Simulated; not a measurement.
TiO2, response to strain

The parent structure is TiO2 in the anatase structure (space group I4_1/amd, No. 141; a = 3.7988 Å, c = 9.7008 Å). Axes: x, y, z lie along a, b, c of the conventional cell.

Strains are applied to the cell and any free atomic positions relax; under biaxial strain the out-of-plane vector relaxes too.

The values are results of Kohn–Sham DFT with the PBE functional, run with PAW and 420 eV plane waves, spin-orbit coupling left out, not measurements.

Candidates:
(a) tensor shear ε_xy = −3.20 %
(b) biaxial strain −3.66 %, plane normal [001], relaxed out of plane
(c) biaxial strain +0.75 %, plane normal [001], relaxed out of plane

Before the change:

- Band gap = 2.13 eV

**Question.** Order them by band gap, highest first.

**Answer.** (b) biaxial strain −3.66 %, plane normal [001], relaxed out of plane (2.48 eV), (a) tensor shear ε_xy = −3.20 % (2.08 eV), (c) biaxial strain +0.75 %, plane normal [001], relaxed out of plane (2.06 eV)

No phonon test of stability was made. The final runs are not spin-polarised.
